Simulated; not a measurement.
Output of an unnamed-code run (abridged):

```
WARN dft: RAYON_NUM_THREADS=1 ignored (pool sized by the plan → 1); use --threads N
Pseudopotentials: kind: paw
Pseudopotential: N, paw, valence charge 5
Crystal: 8 atoms, lattice volume = 183.081 Å³
Basis set: ecut = 420 eV, 3695 PW (Γ), exchange–correlation on 80×80×80 points (8 copies of the dense FFT grid, shifted against one another)
Bands: 28, of which v1, the nominal top of the filled ones, is band 20 counted from 1 (19 counted from 0)
Symmetry: 3 space group operations
Space group: R3 (ITA 146), of the structure as read, at distance tolerance 5.7e-5 Å
k-points: 23 of 125 (time reversal used)
Initial density: superposition of atomic densities (neutral atoms: chi_scale 0, normalization atom), corrected by the library's trained network
Initial wavefunctions: pseudopotential atomic-orbital guess
Eigensolver: davidson
Functional: x = pbe(κ = 0.804, μ = 0.2195149727645171), c = pbe(β = 0.06672455060314922)
SCF iter   1: F=—  HF=-3071.924777 eV  |F-HF|=—  |Δ(HF+E_count)|=         —  Δρ=3.87e-3  dr2=2.55e-2  ethr=1.77e-3  ⟨swp⟩=5.6  Hψ=2823  notcnv=0
all-band conjugate gradients solve this SCF's bands
preconditioner: auto → Resta (q_TF=auto, 2.117 Å⁻¹)
SCF iter   2: F=—  HF=-3071.949982 eV  |F-HF|=—  |Δ(HF+E_count)|=   2.52e-2  Δρ=1.67e-3  dr2=4.20e-3  ethr=6.37e-5  ⟨swp⟩=2.3  Hψ=1284  notcnv=0  defer=46
SCF iter   3: F=—  HF=-3071.952071 eV  |F-HF|=—  |Δ(HF+E_count)|=   2.09e-3  Δρ=4.97e-4  dr2=2.28e-4  ethr=1.05e-5  ⟨swp⟩=2.0  Hψ=1104  notcnv=0  defer=46
SCF iter   4: F=—  HF=-3071.952208 eV  |F-HF|=—  |Δ(HF+E_count)|=   1.38e-4  Δρ=1.37e-4  dr2=3.40e-5  ethr=5.71e-7  ⟨swp⟩=2.0  Hψ=1036  notcnv=0  defer=46
SCF iter   5: F=—  HF=-3071.952403 eV  |F-HF|=—  |Δ(HF+E_count)|=   1.95e-4  Δρ=9.55e-5  dr2=1.67e-5  ethr=8.49e-8  ⟨swp⟩=2.0  Hψ=1035  notcnv=0  defer=46
SCF iter   6: F=—  HF=-3071.952401 eV  |F-HF|=—  |Δ(HF+E_count)|=   2.47e-6  Δρ=2.86e-5  dr2=1.46e-6  ethr=4.18e-8  ⟨swp⟩=2.0  Hψ=1035  notcnv=0  defer=46
SCF iter   7: F=—  HF=-3071.952401 eV  |F-HF|=—  |Δ(HF+E_count)|=   3.03e-8  Δρ=8.12e-6  dr2=1.20e-7  ethr=3.66e-9  ⟨swp⟩=3.0  Hψ=1104  notcnv=0  defer=46
SCF iter   8: F=-3071.952401 eV  HF=-3071.952401 eV  |F-HF|=4.43e-10  |Δ(HF+E_count)|=   1.62e-8  Δρ=1.16e-6  dr2=2.56e-9  ethr=2.50e-10  ⟨swp⟩=7.7  Hψ=2370  notcnv=0
SCF 1 converged in 8 iterations: F = -3071.952401 eV  dr2 = 2.56e-9
SCF converged after 8 iterations
Free energy (F): -3071.952401 eV
Harris-Foulkes:  -3071.952401 eV  (|F-HF|=4.43e-10)
Internal energy: -3071.952401 eV  (E = F + TS)
E sigma→0 (E₀):  -3071.952401 eV
Fermi energy:    -1.954756 eV
--- Per-component energies (eV) ---
  E_band       = -428.986793
  E_kinetic    = 1006.824201
  E_local      = -3026.550897  (includes V_loc(G=0)·N_el)
  E_nonlocal   = 385.981633
  E_hartree    = 971.883179
  E_xc         = -461.132012
  E_vxc        = -583.247203  (∫ρ·V_xc dr)
  E_paw        = -1020.022968  (= ΣΔE_a)
  E_vpaw       = -155.760877  (= ΣTr[D̂ρ^β])
  E_aug_tail   = 0.000695  (compensation charges beyond the density's cutoff)
  E_ewald      = -928.936232
  E_smearing   = -0.000000  (= −TS)
  E_closure    = -0.000000  (closes the sum)
  Σ components = -3071.952401   (vs F -3071.952401, Δ=0.00e0)
--- Forces (eV/Å), atoms counted from 1 ---
  atom   1  N      0.00701169    -0.00349565     0.00585042
  atom   2  N      0.00585042     0.00701169    -0.00349565
  atom   3  N     -4.88373930    -4.88373930    -4.88373930
  atom   4  N      4.87987850     4.87987850     4.87987850
  atom   5  N     -0.00349565     0.00585042     0.00701169
  atom   6  N     -0.00368386    -0.00749059     0.00563967
  atom   7  N      0.00563967    -0.00368386    -0.00749059
  atom   8  N     -0.00749059     0.00563967    -0.00368386
  max |Σ_I F_I| component: 2.91e-5 eV/Å
--- Stress (GPa, compression-positive) ---
        3.073270       2.597022       2.597022
        2.597022       3.073270       2.597022
        2.597022       2.597022       3.073270
  P = ⅓ Tr σ = 3.0733 GPa (30.733 kbar)
  The stress holds the Pulay correction. Without it, at fixed plane waves, as pw.x and ABINIT print it: P = 2.6911 GPa
--- Band table (eV; the first three rows and the last of 23) ---
  k-point 0: bands = ["-24.5372", "-23.8122", "-23.7733", "-23.7733", "-9.2405", "-9.2405", "-9.1368", "-8.8275", "-7.6596", "-7.6596", "-7.3627", "-7.2531", "-7.2531", "-7.0873", "-7.0873", "-7.0230", "-6.5615", "-5.7402", "-5.7216", "-5.7216", [...]
  k-point 1: bands = ["-24.5370", "-23.8089", "-23.7764", "-23.7731", "-9.2355", "-9.2285", "-9.1407", "-8.8285", "-7.6754", "-7.6545", "-7.3646", "-7.2761", "-7.2446", "-7.1543", "-7.1003", "-7.0608", "-6.4027", "-5.7734", "-5.7240", "-5.7135", [...]
  k-point 2: bands = ["-24.5367", "-23.8015", "-23.7840", "-23.7730", "-9.2274", "-9.2031", "-9.1535", "-8.8299", "-7.7038", "-7.6461", "-7.3888", "-7.2984", "-7.2396", "-7.1978", "-7.1332", "-7.1091", "-6.1335", "-5.9083", "-5.7127", "-5.7012", [...]
  k-point 22: bands = ["-24.5362", "-23.7885", "-23.7847", "-23.7847", "-9.2319", "-9.2300", "-9.2207", "-8.8764", "-7.6776", "-7.6655", "-7.3651", "-7.3421", "-7.1711", "-7.1402", "-7.0541", "-7.0259", "-5.9576", "-5.9090", "-5.8804", "-5.8755", [...]
```

The structure:

```xyz
8
Lattice="5.6783 0.0000 0.0000 0.0000 5.6783 0.0000 0.0000 0.0000 5.6783" Properties=species:S:1:pos:R:3 pbc="T T T"
N      5.3603     3.1571     2.5211
N      2.5211     5.3603     3.1571
N      5.3891     5.3891     5.3891
N      0.3180     0.3180     0.3180
N      3.1571     2.5211     5.3603
N      3.1571     0.3180     2.5211
N      2.5211     3.1571     0.3180
N      0.3180     2.5211     3.1571
```

### Question
What input produced this log?

### Answer
Other spellings and defaults could give the same log, and not every line can be read from it. The input that was run (DFT, PBE, plane waves, default PAW files):

Unnamed-code input:
```yaml
crystal:
  lattice:
    - [5.67825000, 0.00000000, 0.00000000]
    - [0.00000000, 5.67825000, 0.00000000]
    - [0.00000000, 0.00000000, 5.67825000]
  atoms:
    - { symbol: N, position: [0.94400000, 0.55600000, 0.44400000] }
    - { symbol: N, position: [0.44400000, 0.94400000, 0.55600000] }
    - { symbol: N, position: [0.94908400, 0.94908400, 0.94908400] }
    - { symbol: N, position: [0.05600000, 0.05600000, 0.05600000] }
    - { symbol: N, position: [0.55600000, 0.44400000, 0.94400000] }
    - { symbol: N, position: [0.55600000, 0.05600000, 0.44400000] }
    - { symbol: N, position: [0.44400000, 0.55600000, 0.05600000] }
    - { symbol: N, position: [0.05600000, 0.44400000, 0.55600000] }
basis:
  ecutwfc: 420.0 eV
kpoints:
  mp_grid: { grid: [5, 5, 5] }
hamiltonian:
  xc: pbe
  pseudopotentials: { kind: paw }
scf:
  occupations: { method: fermi_dirac, width: 0.02 eV }
output:
  forces: true
  eigenvalues: true
  stress: true
```

The starting cell has typed, rounded lattice constants, without a prior relaxation at this level. Its lattice was rescaled by up to half a per cent. One atom was moved a little off its site on purpose. With a pressure of about 3 GPa the cell is away from its equilibrium volume at this level. Forces in this geometry exceed 1 eV/Å. The unnamed code's pressure includes its estimate of the finite-basis (Pulay) stress.

The unnamed code is an electronic-structure program.
